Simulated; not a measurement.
Antifluorite K2O was calculated with B3LYP (VWN-RPA form) (PAW).

Numerical settings: plane-wave cutoff 460 eV, 8×8×8 k mesh, Fermi–Dirac smearing 0.01 eV, scalar-relativistic PAW data made under PBE.

The cell has the measured lattice parameters. Conventional cell: a = 6.4401 Å, b = 6.4401 Å, c = 6.4401 Å, α = 90.00°, β = 90.00°, γ = 90.00°.

```xyz
3
Lattice="0.0000 3.2201 3.2201 3.2201 0.0000 3.2201 3.2201 3.2201 0.0000" Properties=species:S:1:pos:R:3 pbc="T T T"
K      1.6100     1.6100     1.6100
K      4.8301     4.8301     4.8301
O      0.0000     0.0000     0.0000
```

Task: List the 11 lowest band energies at Γ above −25 eV (eV, relative to the valence band maximum), grouping those that round alike.

Result: At Γ: -15.41, -14.05 (×3), -13.37 (×3), -0.46 (×3), 3.40.

Note: the run warned that its exchange threshold was loose for the stress; cell and atoms aren't relaxed at this level (pressure 0.3 GPa).
